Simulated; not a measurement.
Structures of equal composition on the (100) surface of silicon: 2 pairs of surface atoms bonded, B on one of 4 surface atoms, no caps; 2 pairs of surface atoms bonded, B on one of 4 atoms under the surface, no caps. The slabs share one bottom face, and each structure is named by its start. These are constructed structures in small cells; real faces may alloy, dewet or reconstruct in larger ones, and not all known structures of the face are among them. Slabs of about 16 Å, Fermi-Dirac smearing of 0.025 eV. Bottom of the slabs: built like the top, H on every dangling bond, free. Relaxed from the named starts with such symmetry as they have, on meshes of like density; energies extrapolated to zero smearing; spin only where a row says so; no spin-orbit coupling, no U. Brackets mark spin-polarised runs, whose order is one that fits the cell. Where a second, spin-polarised start was run, the lower counts.

Level of theory: PBE (plane waves to 420 eV, PAW).

Task: Rank these by energy per 1x1 cell (lowest first), as PBE gives it.

Result: 2 pairs of surface atoms bonded, B on one of 4 atoms under the surface, no caps (0.000 eV [spin start, no net moment], no gap on the mesh), 2 pairs of surface atoms bonded, B on one of 4 surface atoms, no caps (0.050 eV (2 B–Si bonds formed) [spin, 0.5 μB a cell], no gap on the mesh)
